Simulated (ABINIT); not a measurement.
ABINIT is run on NaNbO₃ (Pnma, 20 atoms in the cell), and the run fails. The aim is a self-consistent single point with DFT, revPBE, plane waves, PAW (JTH v2.0 PBE PAW, files made for PBE).

Input as run:

```
# NaNbO3, JTH v2.0 PBE PAW
pp_dirpath "./"
pseudos "Na.GGA_PBE-JTH.xml, Nb.GGA_PBE-JTH.xml, O.GGA_PBE-JTH.xml"
acell 3*1.0
rprim
        10.4642979439    0.0000000000    0.0000000000
         0.0000000000   14.7494541322    0.0000000000
         0.0000000000    0.0000000000   10.3734455810
natom 20
ntypat 3
znucl 11 41 8
typat 1 1 1 1 2 2 2 2 3 3 3 3 3 3 3 3 3 3 3 3
xcart
         5.4512496232    1.9512687500    2.7401941994
         0.0862183768    5.8538062500    2.7491968006
         2.8549523768    5.8538062500    5.4848896994
         2.6825156232    1.9512687500    0.0045013006
         2.7687340000    0.0000000000    2.7446955000
         0.0000000000    0.0000000000    0.0000000000
         0.0000000000    3.9025375000    0.0000000000
         2.7687340000    3.9025375000    2.7446955000
         0.0629610112    1.9512687500    5.1399363689
         5.4745069888    5.8538062500    0.3494546311
         2.7057729888    5.8538062500    2.3952408689
         2.8316950112    1.9512687500    3.0941501311
         3.9580713770    0.2542112928    1.1724790237
         1.5793966230    7.5508637073    4.3169119763
         4.3481306230    7.5508637073    3.9171745237
         1.1893373770    0.2542112928    1.5722164763
         1.1893373770    3.6483262073    1.5722164763
         4.3481306230    4.1567487928    3.9171745237
         1.5793966230    4.1567487928    4.3169119763
         3.9580713770    3.6483262073    1.1724790237
      Angstrom
ecut 30
pawecutdg 60
pawxcdev 0
ixc 14
occopt 3
tsmear 0.05 eV
nband 99
kptopt 1
ngkpt 3 2 3
nshiftk 1
shiftk 0.5 0.5 0.5
nstep 80
prtwf 0
prtden 0
prtvol 1
enunit 2
```

Log, with long lists cut:

```
                       2.1478000202E-01  4.6743000313E-01  2.8641000234E-01
                       7.8522000235E-01  5.3257000123E-01  7.1359000203E-01
                       2.8522000235E-01  5.3257000123E-01  7.8641000234E-01
                       7.1478000202E-01  4.6743000313E-01  2.1359000203E-01
            znucl       11.00000   41.00000    8.00000

--- !ERROR
src_file: m_chkinp.F90
src_line: 4101
mpi_rank: 0
message: |
    For the SCF case, one and only one of the input tolerance criteria
    toldff, tolrff, toldfe or tolvrs must differ from zero, while they are
    toldff=  0.000000E+00, tolrff=  0.000000E+00, toldfe=  0.000000E+00
    and tolvrs=  0.000000E+00 for idtset: 1
    Action: change your input file and resubmit the job.
...

--- !ERROR
src_file: m_chkinp.F90
src_line: 4218
mpi_rank: 0
message: |
    Checking consistency of input data against itself gave 1 inconsistency.
    The details of the problem can be found above (or in output or log file).
    In parallel, the details might not even be printed there. Then, try running in sequential to see the details.
...

 abinit_abort: decision taken to exit. Check above messages for more info
Abort(13) on node 0 (rank 0 in comm 0): application called MPI_Abort(MPI_COMM_WORLD, 13) - process 0

--- !ERROR
src_file: m_chkinp.F90
src_line: 4101
mpi_rank: 0
message: |
    For the SCF case, one and only one of the input tolerance criteria
    toldff, tolrff, toldfe or tolvrs must differ from zero, while they are
    toldff=  0.000000E+00, tolrff=  0.000000E+00, toldfe=  0.000000E+00
    and tolvrs=  0.000000E+00 for idtset: 1
    Action: change your input file and resubmit the job.
...

--- !ERROR
src_file: m_chkinp.F90
src_line: 4218
mpi_rank: 0
message: |
    Checking consistency of input data against itself gave 1 inconsistency.
    The details of the problem can be found above (or in output or log file).
    In parallel, the details might not even be printed there. Then, try running in sequential to see the details.
...
```

**Question.** Read the log: what does the program object to, and what is the fix?

**Answer.** The fault is no stopping criterion. The self-consistent loop needs one tolerance to decide when to stop. To fix it, give one tolerance. The program stopped before any SCF iteration.

An input that runs soundly differs in these lines (not the only fix; some lines may just follow from the change or write a value another way):
```diff
+tolvrs 1.0e-12
```

With that input, the run converged in 18 iterations: free energy E − TS -16778.83 eV; top of the valence band (on the code's own zero) 4.27 eV; gap on the k-point mesh 2.59 eV; pressure 5.57 GPa; largest force (vector length) 0.066 eV/Å (DFT, revPBE, plane waves, PAW (JTH v2.0 PBE PAW, files made for PBE)).

On the sound input: the starting cell comes from a database of computed structures (which also holds hypothetical and non-ambient phases and stackings), without a prior relaxation at this level. Its lattice was rescaled by a random factor within 2.5 % of one. The potentials were made for another functional than the one used. With a pressure of about 6 GPa the cell is away from its equilibrium volume at this level. The shifted mesh does not hold Γ, so a gap read on it misses any band edge there.
